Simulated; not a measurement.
## NbN under a change: pressure 45 GPa

Base system: NbN in the rock salt structure (space group Fm-3m, No. 225; a = 4.411 Å).

Perturbation: a hydrostatic pressure of 45 GPa.

All numbers come from r2SCAN, PAW, 500 eV (no SOC). Settings: 18×18×18 k-points, 0.05 eV Fermi–Dirac smearing.

```tsv
quantity	base	changed	shift
volume per atom	10.73 Å³	9.61 Å³	-1.12 Å³
density	8.27 g/cm³	9.23 g/cm³	+0.96 g/cm³
lattice parameter a	4.411 Å	4.253 Å	-0.1585 Å
enthalpy H = E + PV relative to the base's energy	–	+2.84 eV/atom	–
band gap	zero	zero	–
```

Load acts through the strain it causes; cell and atoms are relaxed under it. No phonon test of stability was made. Competing high-pressure phases were not computed. All final runs are without spin polarisation.
